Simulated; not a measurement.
Start from AlP in the zinc blende structure (space group F-43m, No. 216; a = 5.4786 Å). Axes: x, y, z lie along the cube axes.

Calculations: DFT with r2SCAN, PAW potentials and a 500 eV plane-wave cutoff, without spin-orbit coupling.

Before the change:

| Property | Result |
|---|---|
| Valence-band top at Γ | 0.00, 0.00, 0.00 eV |

Modification: tensile biaxial strain of 0.44 % in the plane normal to [001], as in epitaxy on a mismatched substrate; the out-of-plane cell vector and the atoms relax.

Q: How does this affect the out-of-plane strain?

A: The out-of-plane strain comes out as -0.43 %.

Q: How does this affect the hole mass?

A: The hole mass comes out as 0.22 mₑ out of plane, 0.54 mₑ in plane (at Γ).

Q: How does this affect the valence-band top at Γ?

A: The valence-band top at Γ (three highest levels, from the VBM) becomes 0.00, -0.04, -0.04 eV (base: 0.00, 0.00, 0.00 eV).

The levels and masses belong to the bands next to the band gap. Effective masses come from finite differences of ±0.01 Å⁻¹. Whether these cells are dynamically stable was not tested.
